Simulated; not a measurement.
Functionals compared on NH3 on the 1x1 (111) surface of fcc Ag, one in a 2x2 cell, started at the site 'top Ag', in the program (plane waves, PAW). The structure was relaxed with PBE; the other rows are single points on it, each with its references at the same level. Cutoff 420 eV (500 eV for r2SCAN).

Slab: 20 atoms, 7.1 Å thick at the start under the adsorbate (thin: gaps and levels are the slab's own); k 6x6x1, smearing 0.1 eV, dipole-corrected; 8 atoms held, the rest relaxed; start symmetry kept, larger cells not searched; no spin, no spin-orbit, no U, no dispersion correction. At the end it is bonded to Ag. In PBE it is, or lies within 0.03 eV of, the lowest of the starts that converged. These notes are the PBE run's. Adsorption energies are against NH3(g). A negative adsorption energy means that the adsorbate is more stable on the surface than in its reference.

| functional | adsorption energy (eV) | work function of the top face (eV) | change of the work function (eV) | rough cost of the single point |
|---|---|---|---|---|
| PBE | -0.19 | 2.51 | -1.93 | – |
| RPBE | 0.01 | 2.42 | -1.83 | about 2.3 core-minutes (a rough figure) |
| r2SCAN | … | … | … | very roughly 6 core-minutes |

Task: Fill in the missing entries.

Result: 
- r2SCAN, adsorption energy (eV): -0.31
- r2SCAN, work function of the top face (eV): 2.39
- r2SCAN, change of the work function (eV): -2.02

The program is a first-principles code.
